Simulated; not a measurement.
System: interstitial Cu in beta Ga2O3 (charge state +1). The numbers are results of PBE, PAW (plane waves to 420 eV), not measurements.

120-site cell at the relaxed PBE lattice, the Γ point alone, smearing 0.01 eV, spin-restricted, no finite-size correction. Energies are static. The charge state is imposed; whether it is stable for some Fermi level was not computed. Sites that were not tried may lie lower.

Barriers: single points on a 2×2×2 k-point mesh shifted by half a step at the bands' geometries (they differ from the bands' own by up to 0.07 eV, and are uncertain by about as much).

A. several atoms move together, Cu the farthest; the atom moves 3.08 Å along (0.00, 1.00, 0.00) of the unit cell; the moving atom starts with neighbours 2 O at 1.79 Å and ends with 2 O at 1.79 Å; the start lies 1.03 eV above the lowest site run; saddle order not checked, on a symmetry element.
B. one Cu atom jumps by itself; the atom moves 1.54 Å along (0.00, 0.50, 0.00) of the unit cell; the moving atom starts with neighbours 2 O at 1.81 Å and ends with 2 O at 1.81 Å; saddle order not checked, on a symmetry element.

A band can be held on a symmetry element, so unchecked saddle points there may be too high.

**Question.** Put the candidates in order of forward barrier, lowest first, for PBE, PAW.

**Answer.** B (0.24 eV), A (0.97 eV)
